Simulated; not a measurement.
A 65-atom cell of Ti interstitial in Al3Ti (I4/mmm), charge 0, off equilibrium (a step of a relaxation). All values below come from PBE, PAW (plane waves to 420 eV). 3×3×4 shifted k-points, no spin polarisation. The relaxation began from host sites. No random moves were made, so the site's symmetry is held. Other starts of this defect can end lower.

```
65
Lattice="7.692 7.692 0.000 -7.692 7.692 0.000 0.000 0.000 8.621" Properties=species:S:1:pos:R:3 pbc="T T T"
Ti     0.000     0.000     0.054
Ti    -1.896     1.896     4.361
Ti     1.896     1.896     4.361
Ti     0.000     3.876     0.028
Al     0.000     0.000     3.922
Al    -1.923     1.923    -0.007
Al     0.000     1.958     2.130
Al     0.000     2.265     6.497
Al    -1.929     3.852     2.163
Al    -1.963     3.891     6.473
Al     1.923     1.923    -0.007
Al     0.000     3.872     4.283
Al     1.929     3.852     2.163
Al     1.963     3.891     6.473
Al     0.000     5.769     2.158
Al     0.000     5.777     6.464
Ti    -3.846     3.846     0.012
Ti    -5.796     5.796     4.361
Ti    -1.917     5.774     4.309
Ti    -3.816     7.692     0.028
Al    -3.846     3.846     4.300
Al    -5.768     5.768    -0.007
Al    -3.840     5.763     2.163
Al    -3.800     5.729     6.473
Al    -5.734     7.692     2.130
Al    -5.427     7.692     6.497
Al    -1.921     5.771     0.004
Al    -3.820     7.692     4.283
Al    -1.922     7.692     2.158
Al    -1.915     7.692     6.464
Al    -3.840     9.621     2.163
Al    -3.800     9.654     6.473
Ti     3.846     3.846     0.012
Ti     1.917     5.774     4.309
Ti     5.796     5.796     4.361
Ti     3.816     7.692     0.028
Al     3.846     3.846     4.300
Al     1.921     5.771     0.004
Al     3.840     5.763     2.163
Al     3.800     5.729     6.473
Al     1.922     7.692     2.158
Al     1.915     7.692     6.464
Al     5.768     5.768    -0.007
Al     3.820     7.692     4.283
Al     5.734     7.692     2.130
Al     5.427     7.692     6.497
Al     3.840     9.621     2.163
Al     3.800     9.654     6.473
Ti     0.000     7.692    -0.003
Ti    -1.917     9.609     4.309
Ti     1.917     9.609     4.309
Ti     0.000    11.507     0.028
Al     0.000     7.692     4.308
Al    -1.921     9.612     0.004
Al     0.000     9.614     2.158
Al     0.000     9.607     6.464
Al    -1.929    11.532     2.163
Al    -1.963    11.492     6.473
Al     1.921     9.612     0.004
Al     0.000    11.511     4.283
Al     1.929    11.532     2.163
Al     1.963    11.492     6.473
Al     0.000    13.425     2.130
Al     0.000    13.118     6.497
Ti     0.000     0.000     6.252
```

Q: Which atoms (counted from 1) feel the largest forces, and how much energy is released by the end of this relaxation?

A: 
| atom | Fx | Fy | Fz | size (eV/Å) |
|---|---|---|---|---|
| Al5 | 0.00 | 0.00 | -1.69 | 1.69 |
| Al8 | 0.00 | 1.43 | 0.18 | 1.44 |
| Al26 | 1.43 | 0.00 | 0.18 | 1.44 |
| Al46 | -1.43 | 0.00 | 0.18 | 1.44 |
| Al64 | 0.00 | -1.43 | 0.18 | 1.44 |
| Ti1 | 0.00 | 0.00 | 0.33 | 0.33 |
Relaxation lowers the energy by 1.78 eV.
